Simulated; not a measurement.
MgI2, response to strain

Start from MgI2 in the CdI2 type structure (space group P-3m1, No. 164; a = 4.0597 Å, c = 6.5802 Å; layered, stacked along the Cartesian z axis). Axes: x lies along a and z along c of the hexagonal cell.

Strains are applied to the cell and any free atomic positions relax.

Level of theory: PBEsol-D3(BJ) (PAW, no SOC).

Notes on the quantities. energy relative to the base: free energy F.

| uniaxial strain ε_zz (%) | energy relative to the base (meV/atom) |
|---|---|
| 0 | 0.0 |
| 0.5 | 0.1 |
| 1 | 0.3 |
| 1.5 | 0.7 |
| 2 | 1.2 |
| 2.5 | ? |
| 3 | 2.5 |

Fit ΔE = Aε² + Bε³ (ε in %) to the rows shown and predict the withheld row.

Least squares on the printed values gives A = 0.341 and B = -0.021 meV/atom (largest residual 0.0 meV/atom); this predicts 1.8 meV/atom, and the run gives 1.8 meV/atom, in agreement.

Whether these cells are dynamically stable was not tested.
